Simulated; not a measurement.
Consider a (110) superlattice of 7 layers of Ge and 7 of HgS (both in the zinc blende type), in-plane lattice that of Ge; the cell holds Ge14Hg7S7 (HgS held in this type, which need not be the stable form); the substrate's cell, relaxed on its own mesh, departs from cubic by 0.3 %.

All values below come from PBE (plane waves to 420 eV, PAW). No spin–orbit coupling; with elements this heavy it can move edges by tenths of an eV. Its k-point mesh 8×6×1, Fermi–Dirac width 0.01 eV.

Question: Predict its period and gap.

Answer: The period is 29.69 Å and the in-plane lattice vector comes out as 4.078 Å. The strain of bulk HgS held on this lattice, in plane and along the normal is -3.76 and -4.02 %, then +3.86 % and the PBE gap of the superlattice over the mesh and listed points off it is under 0.05 eV.
